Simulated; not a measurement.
# A computed series for ZnCu2SnS4: response to strain

Base system: ZnCu2SnS4 (space group I-4, No. 82).

```yaml
crystal:
  lattice:
    - [-2.73416, 2.73416, 5.46742]
    - [2.73416, -2.73416, 5.46742]
    - [2.73416, 2.73416, -5.46742]
  atoms:
    - { symbol: Cu, position: [0.00000, 0.00000, 0.00000] }
    - { symbol: Cu, position: [0.75000, 0.25000, 0.50000] }
    - { symbol: Zn, position: [0.25000, 0.75000, 0.50000] }
    - { symbol: Sn, position: [0.50000, 0.50000, 0.00000] }
    - { symbol: S, position: [0.63688, 0.62894, 0.52462] }
    - { symbol: S, position: [0.10432, 0.11226, 0.47538] }
    - { symbol: S, position: [0.37106, 0.89568, 0.00794] }
    - { symbol: S, position: [0.88774, 0.36312, 0.99206] }
```

Cartesian axes are those of the cell as printed.

Strains are applied to the cell and any free atomic positions relax; under biaxial strain the out-of-plane vector relaxes too.

Level of theory: PBE (PAW, no spin-orbit coupling).

Notes on the quantities. energy relative to the base: free energy F; pressure: mean of the normal stresses, compression positive.

```csv
change,volume per atom,energy relative to the base,pressure
base,20.44 Å³,0 meV/atom,0.0 GPa
"biaxial strain +0.88 %, plane normal [001], relaxed out of plane",20.58 Å³,+0.8 meV/atom,-0.5 GPa
"biaxial strain +1.23 %, plane normal [001], relaxed out of plane",?,+1.5 meV/atom,-0.6 GPa
uniaxial strain ε_zz = +1.45 %,20.73 Å³,?,-1.0 GPa
uniaxial strain ε_zz = +5.63 %,21.59 Å³,+18 meV/atom,?
```

### Question
What belongs in the blanks?

### Answer

- biaxial strain +1.23 %, plane normal [001], relaxed out of plane, volume per atom: 20.63 Å³
- uniaxial strain ε_zz = +1.45 %, energy relative to the base: +1.2 meV/atom
- uniaxial strain ε_zz = +5.63 %, pressure: -3.3 GPa

A case with no gap was solved on a k-mesh chosen for an insulator, which is coarse for it. Stability against distortions was not tested. The final runs are not spin-polarised.
